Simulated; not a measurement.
Structure of molten Si30N40Ta (periodic cell): The frame is taken from the liquid, at a set temperature of 3300 K (mean kinetic temperature of the stretch 3395 K), run with the CHGNet potential and a short-range wall. N atoms were pushed apart under 1.9 Å during the dynamics, to hinder bonds among them. The volume is set by the preparation, not predicted. It is a model cell: composition and starting density were chosen by hand, and all elements were melted together. Formal charges leave 5 electrons over. Levels lie close to the Fermi energy in this frame, and no moments were tried. The stretch lasted under a few ps.

```xyz
71
Lattice="9.2930 0.0000 0.0000 0.0000 9.2930 0.0000 0.0000 0.0000 9.2930" Properties=species:S:1:pos:R:3 pbc="T T T"
Si     5.3681     0.3209     4.8590
Si     7.9647     4.3186     7.3584
Si     8.0957     6.7262     6.9646
Si     9.1464     3.1057     4.0493
Si     3.4809     5.0014     0.6393
Si     0.4380     2.6253     7.0458
Si     6.0278     6.1801     9.1250
Si     5.3931     2.9774     7.0216
Si     3.0005     3.4925     7.6252
Si     2.8266     0.8953     0.4193
Si     1.0146     5.5622     5.5021
Si     6.5830     7.0234     4.6870
Si     5.1992     3.2597     0.7265
Si     5.9961     2.5208     4.2873
Si     7.1438     4.8483     3.8681
Si     0.6771     3.8965     0.4821
Si     4.3435     8.3388     6.9428
Si     6.1016     0.7206     1.6842
Si     7.8320     7.7210     1.8865
Si     3.0227     2.5642     4.9104
Si     1.2228     7.2996     2.2523
Si     8.1875     9.2326     5.8326
Si     2.0679     8.1407     4.9521
Si     9.1678     9.2921     8.4979
Si     4.5702     7.3604     3.0215
Si     3.9411     5.2397     4.1633
Si     6.2593     8.9063     8.3926
Si     8.9731     0.2335     3.3830
Si     2.4241     2.8499     2.0021
Si     3.6621     0.3095     2.6986
N      2.7217     6.3026     4.9432
N      2.6064     1.2219     2.0091
N      2.8402     8.2336     3.0858
N      0.0652     4.0209     5.6837
N      4.8251     8.5545     1.6394
N      5.5205     0.0011     6.9285
N      0.8902     5.5886     0.0329
N      2.8650     5.0335     8.0991
N      5.3679     5.6994     3.0410
N      4.5072     2.5830     8.4494
N      5.4575     4.8513     0.3005
N      4.9983     7.8172     4.8002
N      4.1726     3.4879     6.0234
N      1.2689     2.7741     3.2689
N      1.3611     9.1732     0.1154
N      7.3803     7.7750     5.8026
N      8.8589     3.1599     8.3909
N      2.6677     8.5157     7.4678
N      7.3504     8.4734     3.7101
N      2.0269     2.3553     6.6796
N      6.6097     2.1528     0.9879
N      2.7594     6.1245     1.3291
N      7.3540     5.9737     7.9723
N      0.5215     8.9079     5.1773
N      7.0823     3.0357     6.9986
N      3.4538     3.3566     0.8427
N      4.8322     7.3349     8.3852
N      0.2203     8.5320     1.8489
N      7.5054     9.0244     0.1651
N      3.5341     0.8359     4.4042
N      8.7846     5.0681     3.1860
N      6.8347     5.5398     5.4317
N      8.1916     2.0496     3.0766
N      5.3253     0.8242     3.2408
N      6.8985     1.2029     5.4844
N      3.8696     3.6256     3.6447
N      0.9210     5.7605     3.5977
N      0.6830     6.3410     7.0221
N      7.1240     6.3350     1.1539
N      8.9100     1.0088     7.2131
Ta     2.2840     7.0098     8.7520
```

Level of theory: PBE, scalar-relativistic without spin-orbit coupling (plane waves to 420 eV, PAW). Sampling: the zone centre alone; Fermi-Dirac width 0.1 eV; no spin polarisation, though the count of electrons is odd. One k-point is coarse where levels lie close to the Fermi energy, as here: forces can move by some tenths of an eV/Å on a denser mesh.

Problem. What static pressure (without the ions' kinetic part) does the frame have on this sampling and cutoff?

Solution. 5.01 GPa

Problem. Which atoms bear the largest forces, and how large is the r.m.s. force component?

Solution. Si3 (12.26 eV/Å along [0.63, 0.52, -0.57]), N53 (10.94 eV/Å along [-0.44, -0.68, 0.59]), Si17 (10.06 eV/Å along [-0.74, -0.64, 0.20]), N52 (9.32 eV/Å along [-0.27, 0.82, 0.51]), N46 (9.16 eV/Å along [0.50, 0.27, 0.82]), N41 (8.82 eV/Å along [-0.73, -0.64, 0.25]), Si5 (8.53 eV/Å along [0.59, -0.42, -0.70]), N33 (7.50 eV/Å along [-0.54, -0.81, 0.23]). The r.m.s. component is 2.75 eV/Å.
